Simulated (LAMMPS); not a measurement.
Consider a symmetric tilt boundary about [001] in Ni (fcc), boundary plane (10 1 0) of one grain on (10 -1 0) of the other (0 K).

Computed with classical force field (static), pair style eam, the elements' _u3.eam files (universal-3 set of Foiles, Baskes and Daw), run in LAMMPS.

```yaml
boundary energy (lowest found): 1.02 J/m²
excess_volume: 0.17 Å
"Σ": 101
rotation_about_the_axis: 11.42 °
disorientation (full cubic symmetry): 11.42 °
largest_excess_energy_of_an_atom: 0.44 eV
lattice constant at 0 K: 3.520 Å
cost: around 90 core-seconds (rough)
```

Potential: the _u3.eam files of the LAMMPS distribution; the Cu file's header cites Foiles et al, Phys Rev B, 33, 7983 (1986).
